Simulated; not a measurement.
## How the band gap of Bi₂Te₂Se (R-3m, No. 166, 5 atoms in the cell; start mp-29666) moves with the method

No measured value is used here.

```
level (code)                                 value (eV)  cell (Å³/atom)
-------------------------------------------  ----------  --------------
LDA                                       0.07           30.78
PBEsol                                     [?]           31.71
r²SCAN                                    0.73           34.36
r²SCAN+rVV10                               [?]           32.99
dielectric-dependent PBEsol hybrid        0.07           31.75
r²SCAN0                                   1.07           31.75
```

Task: Fill in the missing entries.

Result: 
- PBEsol, value (eV): 0.03
- r²SCAN+rVV10, value (eV): 0.52

Computed values are for a static lattice. Spin–orbit coupling is included only where a level's name says +SOC; with heavier elements it mostly lowers gaps and can invert bands.  The dielectric-dependent PBEsol hybrid took an exact-exchange fraction of 0.023 (1/ε∞ as computed). PBEsol: the relaxation could not lower the start's symmetry, so the cell can be a saddle point above a distorted one. Values are at the level's own relaxed cell; dielectric-dependent PBEsol hybrid at the PBE-D3(BJ) cell; r²SCAN0 at the PBE-D3(BJ) cell. Cutoffs and k meshes differ between the levels. The program's density-functional and Hartree–Fock values are scalar-relativistic unless marked +SOC, with PAW data made under PBE.

A start named mp-… is a Materials Project structure, which need not be a measured phase.
